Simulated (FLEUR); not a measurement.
Input and output of a self-consistent single point for ZrS2 (P-3m1, 3 atoms in the cell) (FLEUR).

Method: PBE, all-electron FLAPW (FLEUR), scalar-relativistic valence in FLEUR.

The change in words: lattice scaled by 0.98. Reference geometry:
```
CELL_PARAMETERS angstrom
      3.76484     0.00000     0.00000
     -1.88242     3.26045     0.00000
      0.00000     0.00000     6.16130
ATOMIC_POSITIONS crystal
  Zr 0.00000 0.00000 0.00000
  S  0.66667 0.33333 0.76209
  S  0.33333 0.66667 0.23791
```

Reference input (self-consistent single point, DFT, PBE, all-electron FLAPW (FLEUR), scalar-relativistic valence): Kmax = 4.5 1/bohr; GmaxXC = 18 1/bohr; xcFunctional = pbe; jspins = 1; l_soc = F; mode = hist; fermiSmearingEnergy = 0.0001 Htr; mesh (inpgen div1-3) = 8 8 5; inpgen gamma flag = true; Gmax = 18 1/bohr; numbands = 0; maxIterBroyd = 99. This run's input differs from it in these lines:

```diff
@@ -3,5 +3,5 @@
 &input film=f /
-7.1145134337 -0.0000001648 0.0000000000
--3.5572565741 6.1613494515 0.0000000000
-0.0000000000 0.0000000000 11.6431639025
+6.9722228510 0.0000002786 0.0000000000
+-3.4861116667 6.0381219705 0.0000000000
+0.0000000000 0.0000000000 11.4103005110
 1.0
@@ -44,5 +44,5 @@
          <bravaisMatrix>
-            <row-1>    7.1145134337000000    -0.0000001648000000     0.0000000000000000</row-1>
-            <row-2>   -3.5572565741000002     6.1613494514999996     0.0000000000000000</row-2>
-            <row-3>    0.0000000000000000     0.0000000000000000    11.6431639024999996</row-3>
+            <row-1>    6.9722228509999997     0.0000002786000000     0.0000000000000000</row-1>
+            <row-2>   -3.4861116666999998     6.0381219704999998     0.0000000000000000</row-2>
+            <row-3>    0.0000000000000000     0.0000000000000000    11.4103005110000009</row-3>
          </bravaisMatrix>
```

The program printed (abridged):

```
 Iteration:     1   Distance:       9.16918837 me/bohr^3
 Iteration:     2   Distance:       8.18112692 me/bohr^3
 Iteration:     3   Distance:       3.90467088 me/bohr^3
 Iteration:     4   Distance:       4.22664382 me/bohr^3
 Iteration:     5   Distance:       2.06916728 me/bohr^3
   [... 8 lines left out ...]
 Iteration:    14   Distance:       0.00029196 me/bohr^3
 Iteration:    15   Distance:       0.00002864 me/bohr^3
 Iteration:    16   Distance:       0.00002166 me/bohr^3
 Iteration:    17   Distance:       0.00000433 me/bohr^3
 Reset of history
 Run finished successfully
 Stop message:
   Structural relaxation: new displacements generated

[file out, last iteration]
             iter=     18
[...]
          total density-effective poten   -7.1021439752E+03
          total charge density-energy d   -1.6564250930E+02
 Updated energy parameters for spin:           1
[...]
 fermi energy and band-weighting factors:
    0.387061    0.415933    0.419910

[...]
FERMIE:
          first approx. to ef    (T=0)  :   0.202870 htr   (energy of the highest occ. eigenvalue)
          number of occ. states  (T=0)  :        480
          first approx. to seigv (T=0)  :  -7.382603 htr
          sum of weights of occ. states :  12.000000
          sum of semicore charge        :   0.000000 e
FERHIS:  Fermi-Energy by histogram:
          bandgap                     :   0.038789 htr
   [... lines left out ...]
          charge neutrality (T=0)     :   0.000000    (zero if the highest occ. eigenvalue is "entirely" occupied)
 Direct bandgap for spin            1 :    6.0260737734327746E-002  Htr
 ---->    free energy=                     -4397.7819517819 htr
   [... lines left out ...]
      extrapolation for T->0
 ---->    total electron energy=           -4397.7819517819 htr
 ***** TOTAL FORCES ON ATOMS *****
 TOTAL FORCE FOR ATOM TYPE=  1  X=  0.000   Y=  0.000   Z=  0.000
                       FX_TOT= 0.000000 FY_TOT= 0.000000 FZ_TOT= 0.000000
 TOTAL FORCE FOR ATOM TYPE=  2  X= -3.486   Y=  2.013   Z= -2.715
                       FX_TOT= 0.000000 FY_TOT= 0.000000 FZ_TOT=-0.001340
```

The run converged in 17 iterations. FLEUR gives forces in its relaxation mode, with a further iteration, so its stop message speaks of a relaxation. Against the reference run the free energy goes down by 17.0 meV/atom, the largest force goes from 0.572 to 0.069 eV/Å and the gap on the mesh goes from 1.079 to 1.056 eV.

The starting cell comes from a database of computed structures (which also holds hypothetical and non-ambient phases and stackings), without a prior relaxation at this level. Its lattice was rescaled by a random factor within 2.5 % of one. For this run, on top of that: lattice scaled by 0.98. Values depend on the basis (sphere radii, cutoffs, local orbitals), which need not be converged.

Cost on one core of a shared machine: roughly 2 min.
